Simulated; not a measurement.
YN under load (space group Fm-3m), r2SCAN, rigid bands. Condition of this run: hydrostatic pressure of 18 GPa (compression positive) (the target of the relaxation). Band gap 0.37 eV, N_c = 9.65e18 cm⁻³ and N_v = 3.45e19 cm⁻³ at 300 K, conductivity masses of 0.171 mₑ (electrons) and 0.473 mₑ (holes). Take k_BT = 0.02585 eV.

Problem. Find the intrinsic carrier density and the intrinsic Fermi level.

Solution. n_i = √(N_c N_v) exp(−E_g/2k_BT) = 1.82e19 × exp(−7.16) = 1.4e16 cm⁻³. The level lies (k_BT/2) ln(N_v/N_c) = 16 meV from mid-gap (positive towards the conduction band). Each 0.1 eV added to the gap lowers n_i by a factor of 6.9.

Problem. What thermal injection velocity √(2k_BT/πm) limits a ballistic channel?

Solution. 1.30e7 cm/s for electrons and 7.82e6 cm/s for holes, a ratio of √(m_h/m_e) = 1.66, for dilute carriers.

Rigid bands with the computed gap; masses take one relaxation time for all states. Spin-orbit coupling is left out; where it splits the top of the valence band, N_v and the p-type Seebeck coefficient come out somewhat high without it. Geometry: cell and atoms relaxed with PBEsol.
